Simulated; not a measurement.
Consider InP in the zinc blende structure (space group F-43m, No. 216; a = 5.907 Å).

The other end (x = 1) is InAs in the zinc blende structure (space group F-43m, No. 216): 28.50 Å³/atom, gap 0.08 eV.

The values are results of r2SCAN (PAW, spin-orbit coupling left out), not measurements.

As replaces a fraction x of P; each row is one arrangement (x, atoms in the cell, starting space group or random), fully relaxed.

One change was made to it. Results:

```csv
quantity,base,after
deviation of the volume from the linear (Vegard-type) interpolation,–,-0.1 %
shortest interatomic distance,2.558 Å,2.579 Å
```

Question: What was done to the base?
A) x(As) = 0.25, 8 atoms, Pmm2
B) x(As) = 0.25, 8 atoms, P-4m2
C) x(As) = 0.75, 8 atoms, Amm2

Answer: C, x(As) = 0.75, 8 atoms, Amm2. For comparison, the shortest interatomic distance in the other runs: x(As) = 0.25, 8 atoms, P-4m2 gives 2.564 Å; x(As) = 0.25, 8 atoms, Pmm2 gives 2.555 Å.

Each cell is one ordered arrangement of few atoms, which overstates ordering effects compared with a random alloy. Whether these cells are dynamically stable was not tested. A zero or small gap of In4As3P and InAs can be the functional's error rather than a property of the material.
